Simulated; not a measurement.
**Short convergence ladders for P₂Ru (Pnnm, 6 atoms in the cell)**

```yaml
crystal:
  lattice:
    - [5.13567, 0.00000, 0.00000]
    - [0.00000, 5.92973, 0.00000]
    - [0.00000, 0.00000, 2.91201]
  atoms:
    - { symbol: P, position: [0.33768, 0.87381, 0.50000] }
    - { symbol: P, position: [0.66232, 0.12619, 0.50000] }
    - { symbol: P, position: [0.83768, 0.62619, 0.00000] }
    - { symbol: P, position: [0.16232, 0.37381, 0.00000] }
    - { symbol: Ru, position: [0.50000, 0.50000, 0.50000] }
    - { symbol: Ru, position: [0.00000, 0.00000, 0.00000] }
```

Base method: LDA (PW92), default PAW files made with PBE (plane waves).

Base settings: basis.ecutwfc = 420 eV; kpoints.mp_grid.grid = 5 4 8; hamiltonian.xc = lda; hamiltonian.pseudopotentials = {kind: paw} (the program's default PAW files); scf.occupations.method = fermi_dirac; scf.occupations.width = 0.05 eV.

The count of work is k-points × plane waves × bands × iterations; it is no time. Core times come from one kind of shared machine, to one figure; runs under 30 s give none.

**Zone-centre phonons against the mesh**

In this ladder: scf.occupations.method = fixed; scf.occupations.width = default; phonons.method = dfpt; phonons.dielectric = true; phonons.rigid_motions = translations.

Frequencies are those of the unrelaxed cell, without the LO-TO term of polar crystals.

Only quantities that move along the ladder and can be compared are tabulated.

| kpoints.mp_grid.grid | highest zone-centre frequency (cm⁻¹) | core time / last (rough) |
|---|---|---|
| 2 2 3 | 489.9 | 0.3 |
| 3 3 5 | 478.9 | 0.4 |
| 4 4 7 | 479.9 | 0.6 |
| 5 5 9 | 479.6 | 1 |

Coarsest kpoints.mp_grid.grid that holds the highest zone-centre frequency within 1 cm⁻¹ of the last step, with all finer ones: 3 3 5, at about 0.4 of the last step's time; the step before is off by 10 cm⁻¹.

**The force threshold of a relaxation**

On P₂Ru (Pm, 6 atoms in the cell): one atom moved by 0.15 angstrom.

In this ladder: relax = atoms.

The mesh stays at the base's, so the ladder's end is converged at best in this setting alone.

Only quantities that move along the ladder and can be compared are tabulated.

```csv
relax.f_tol,largest force left (eV/Å),relaxation steps
0.2 eV/Å,0.0248,3
0.05 eV/Å,0.0248,4
0.02 eV/Å,0.0013,5
0.001 eV/Å,0.0000,6
```

Coarsest relax.f_tol that holds the largest force left within 0.01 eV/Å of the last step, with all finer ones: 0.02 eV/Å; the step before is off by 0.025 eV/Å.

**The size of the supercell around a displaced atom**

On P2Ru (Pnnm, 12 atoms in the cell), and larger cells.

Steps: 2 x 1 x 1 supercell, one P atom moved by 0.02 angstrom along z; 2 x 2 x 1 supercell, one P atom moved by 0.02 angstrom along z; 2 x 2 x 2 supercell, the same move; with the mesh thinned in proportion. Only the last step doubles the short z axis: in the first two, the moved atom's periodic images 2.9 Å away along z move with it, so their close agreement is no sign of convergence.

Only quantities that move along the ladder and can be compared are tabulated.

```csv
atoms,largest change of a force by the displacement (eV/Å),count of work / last,core time / last (rough)
12,0.1234,0.22,0.2
24,0.1238,0.46,0.3
48,0.1834,1.0,1
```

Smallest size that holds the largest change of a force by the displacement within 0.005 eV/Å: not settled: the last two steps still differ by 0.060 eV/Å, over half the tolerance, so the ladder does not show it.

On the base run: the starting cell comes from a database of computed structures (which also holds hypothetical and non-ambient phases and stackings), without a prior relaxation at this level. Its lattice was rescaled by up to half a per cent. In the base run, with a pressure of about -9 GPa the cell is away from its equilibrium volume at this level.

Keys are those of the program.
